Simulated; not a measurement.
## Al on the 1x1 (111) surface of fcc Al, one in a 2x2 cell, started at the site 'hollow Al-Al-Al over Al at depth 2.3 Å'

All values below come from PBE (plane waves to 420 eV, PAW).

Set-up: 17 atoms, 7.0 Å thick at the start under the adsorbate (thin: gaps and levels are the slab's own); mesh 6x6x1; 0.1 eV smearing; dipole correction on; 8 atoms held, the rest relaxed; start symmetry kept, larger cells not searched; no spin, no spin-orbit, no U, no dispersion correction. At the end it is bonded to 3 Al. In PBE it is, or lies within 0.03 eV of, the lowest of the starts that converged.

The adsorption energy against an atom of fcc Al is 0.82 eV and the work function of the top face is 4.09 eV. The change of the work function is 0.060 eV and the change of the step from the bottom to the top vacuum level, against the clean slab is 0.18 eV. The energy released by relaxation is 0.22 eV and the height of the binding atom over the mean of the host atoms within 0.3 Å of the top one comes out as 2.033 Å. The nearest host atoms of the binding atom is Al at 2.67 Å, Al at 2.67 Å, Al at 2.67 Å and the largest move of a host atom comes out as 0.10 Å. The cost is about 60 core-seconds (a rough figure).

A negative adsorption energy means that the adsorbate is more stable on the surface than in its reference.
